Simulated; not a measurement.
## GaAs: energy against volume

GaAs (zinc blende, F-43m, 22.746 Å³/atom at rest, cube axes along x, y and z) under an equal strain ε along all three axes. r2SCAN in a plane-wave DFT program (PAW, default set), 500 eV, 10×10×10 Γ-centred mesh, Fermi-Dirac smearing 0.05 eV; ions are relaxed within the symmetry of each cell.

Here V stands for volume and E for E less E0.

```
volume (Å³/atom)  E less E0 (meV/atom)  pressure (GPa)
----------------  --------------------  --------------
21.408                           19.90            5.04
21.737                           11.00            3.64
22.070                            4.80            2.34
22.406                            1.18            1.13
22.746                            0.00            0.00
23.089                            1.13           -1.04
23.435                            4.45           -2.01
23.785                            9.84           -2.91
24.138                           17.19           -3.74
24.855                               ?               ?
```

The 9 complete rows are fitted with the third-order Birch-Murnaghan form, a cubic in V^(-2/3), E against V. With u = V^(-2/3) - 0.1246, the rows have u = 0.0051028, 0.0037907, 0.0024960, 0.0012222, -0.0000348, -0.0012716, -0.0024885, -0.0036893, -0.0048711. Least squares gives E = 0.000 + 53.7·u + 744397·u² + 1829897·u³. Residuals (row less fit): 0.000, 0.000, 0.000, -0.001, 0.001, -0.002, 0.002, -0.002, 0.000; standard error 0.002 (degrees of freedom: 5). Its minimum lies at u = -0.0000361, so V0 = (0.1245639)^(-3/2) = 22.75. There d²E/du² = 1488000 and d³E/du³ = 1.098e7, so B0 = (4/9) × 22.75^(-7/3) × 1488000 × 0.160218 = 72.3 GPa (the last factor turns the table's units into GPa).

Task: Estimate the missing E (V = 24.855); what did the run itself give?

Result: u = -0.0071848, so E = 0.000 + 53.7 × (-0.0071848) + 744397 × (-0.0071848)² + 1829897 × (-0.0071848)³ = 37.362 meV/atom. The calculation gives 37.37 meV/atom, 0.008 meV/atom above the prediction (0.0 % of the range of E in the table). The row lies outside the fitted rows, so this is an extrapolation. The fitted rows scatter only by rounding.

Other structures, which can take over under pressure, weren't tried. Rows are the converged runs of the series near zero and its far end; series whose fitted rows scatter by over a few per cent of the range, as at a crossing or softening among them, aren't shown in this form.
